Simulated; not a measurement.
Structures of equal composition on the (0001) surface of wurtzite GaN (Ga plane on top): 2x2 Si adatom at H3; 2x2 Si adatom at T4. The slabs share one bottom face, and each structure is named by its start. These are constructed structures in small cells; real faces may alloy, dewet or reconstruct in larger ones, and not all known structures of the face are among them. Slabs of about 14 Å with all that they carry, Fermi-Dirac smearing of 0.025 eV. Bottom of the slabs: H caps. Relaxed from the named starts with such symmetry as they have, on meshes of like density; energies extrapolated to zero smearing; no spin-orbit coupling, no U. Spin-polarised runs, if any, are marked in brackets, and their order is one that fits the cell; the others ran without spin. Where a second, spin-polarised start was run, the lower counts.

Host crystal: wurtzite GaN, with a band gap (PBE, scalar-relativistic without spin-orbit coupling).

These are PBE (plane waves to 420 eV, PAW) values and carry that method's errors.

Q: Put the candidates in order of energy per 1x1 cell, lowest first, for PBE.

A: 2x2 Si adatom at H3 (0.000 eV [spin, 1.0 μB a cell], gap 0.26 eV on the mesh), 2x2 Si adatom at T4 (0.075 eV [spin, 0.9 μB a cell], no gap over 0.04 eV on the mesh)
